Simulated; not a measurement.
Substrate model: Si(100) 2x1 dimer surface, one row of 4 dimers, 5 layers, bottom layer H-capped and fixed, every top atom capped by H; cell 7.7 x 15.3 Å; about 5 Å thick over the host's atoms, 24 atoms held; the lower dihydride is canted and the layers over it are shifted sideways by a few tenths of an Å, alike in all states. Method: PBE-D3(BJ) (plane waves to 420 eV, PAW). k mesh 2 x 1 x 1. The slab states were run without spin polarisation. A thicker slab, a larger cell or a denser mesh can move such energies by a tenth of an eV or more. Electronic energies at 0 K: ends relaxed, saddle points by climbing-image NEB or a search from the band's top, no zero-point energy. A partial Hessian shows a single imaginary mode at the top, within the atoms moved. The ends were relaxed from one prepared geometry each.

Structure at the top of the path for: SiH2 inserts into the Si-H bond.

```
CELL_PARAMETERS angstrom
      7.66716     0.00000     0.00000
      0.00000    15.33432     0.00000
      0.00000     0.00000    24.50000
ATOMIC_POSITIONS crystal
  Si 0.21838 0.04179 0.31051
  Si 0.21856 0.29183 0.31070
  Si 0.53191 0.04182 0.31050
  Si 0.53201 0.29188 0.31049
  Si 0.13856 0.16686 0.26080
  Si 0.13929 0.41748 0.26160
  Si 0.61174 0.16678 0.26072
  Si 0.61189 0.41502 0.25903
  Si 0.37501 0.16087 0.20019
  Si 0.37301 0.41060 0.19985
  Si 0.87521 0.16557 0.20975
  Si 0.87729 0.41568 0.20976
  Si 0.37499 0.03510 0.14634
  Si 0.37467 0.28482 0.14615
  Si 0.87506 0.04079 0.15266
  Si 0.87541 0.29085 0.15270
  Si 0.12500 0.06250 0.09703
  Si 0.12500 0.31250 0.09703
  Si 0.62500 0.06250 0.09703
  Si 0.62500 0.31250 0.09703
  H  0.10931 0.02534 0.04082
  H  0.12448 0.15942 0.08880
  H  0.10930 0.27535 0.04082
  H  0.12444 0.40943 0.08883
  H  0.64066 0.02534 0.04082
  H  0.62555 0.15942 0.08882
  H  0.64067 0.27534 0.04082
  H  0.62563 0.40943 0.08884
  H  0.60236 0.04087 0.36770
  H  0.14817 0.04085 0.36773
  H  0.14893 0.29059 0.36798
  H  0.60422 0.29171 0.36743
  Si 0.22559 0.54178 0.31142
  Si 0.21845 0.79174 0.31069
  Si 0.54497 0.54185 0.30796
  Si 0.53189 0.79177 0.31049
  Si 0.13906 0.66598 0.26163
  Si 0.13852 0.91665 0.26080
  Si 0.61180 0.66863 0.25898
  Si 0.61171 0.91677 0.26073
  Si 0.37298 0.66096 0.19990
  Si 0.37500 0.91088 0.20020
  Si 0.87706 0.66546 0.20971
  Si 0.87518 0.91551 0.20975
  Si 0.37490 0.53504 0.14624
  Si 0.37469 0.78527 0.14624
  Si 0.87524 0.54078 0.15263
  Si 0.87538 0.79074 0.15268
  Si 0.12500 0.56250 0.09703
  Si 0.12500 0.81250 0.09703
  Si 0.62500 0.56250 0.09703
  Si 0.62500 0.81250 0.09703
  H  0.10931 0.52534 0.04082
  H  0.12448 0.65942 0.08880
  H  0.10930 0.77535 0.04082
  H  0.12444 0.90943 0.08883
  H  0.64066 0.52534 0.04082
  H  0.62555 0.65942 0.08882
  H  0.64067 0.77534 0.04082
  H  0.62563 0.90943 0.08884
  H  0.54771 0.54201 0.38021
  H  0.15970 0.54075 0.36926
  H  0.14884 0.79111 0.36798
  H  0.60410 0.78989 0.36743
  Si 0.76667 0.54058 0.37569
  H  0.76196 0.61971 0.41212
  H  0.75780 0.46238 0.41284
```

| Item | Value |
|---|---|
| Forward barrier | 0.19 eV |
| Backward barrier | 1.54 eV |
| Path length | 3.96 Å |
| Band iterations | 10 |
| Movable images | 5 |
| Barrier without the D3 term at these geometries | 0.06 eV |
| Highest plain CHGNet energy over the start along the first path, which was laid between the DFT ends | 0.00 eV |
| Cost of this run | roughly 30 core-minutes |
